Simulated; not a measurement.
The starting structures come from a database of crystals and need not be the phases stable at ambient conditions.

 Where the default PAW files enter, the runs use the earlier of the program's two default sets.

By LDA and PBEsol, the system below comes out a metal.

```yaml
crystal:
  lattice:
    - [3.78930, 0.00000, 0.00000]
    - [0.00000, 3.78930, 0.00000]
    - [1.89465, -1.89465, 1.89465]
  atoms:
    - { symbol: Sn, position: [0.00000, 0.00000, 0.00000] }
```

Space group of this cell: Im-3m, bcc (W type). The cell is taken as given; by PBEsol its mean pressure is -2.1 GPa.

The current runs along the normal of the first two printed vectors, the (001) plane. All runs by the program, plane waves and PAW, without spin-orbit coupling; the base is PBEsol.

| run | mean pressure (GPa) | G/A, both spins (10¹⁵ S/m²) |
|---|---|---|
| base | -2.1 | 1.29 |
| all lengths scaled by 0.98 | 1.1 | 1.36 |
| all lengths scaled by 1.02 | -4.4 | … |
| lda in place of pbesol | -3.4 | 1.28 |
| lengths across the current scaled by 0.98, ions clamped | 0.0 | 1.30 |
| lengths across the current scaled by 1.02, ions clamped | -3.7 | … |
| lengths along the current scaled by 0.97, ions clamped | -0.5 | 1.33 |
| lengths along the current scaled by 1.03, ions clamped | -3.3 | … |

Q: Some entries are withheld; supply them.

A: 
- all lengths scaled by 1.02, G/A, both spins (10¹⁵ S/m²): 1.22
- lengths across the current scaled by 1.02, ions clamped, G/A, both spins (10¹⁵ S/m²): 1.26
- lengths along the current scaled by 1.03, ions clamped, G/A, both spins (10¹⁵ S/m²): 1.23
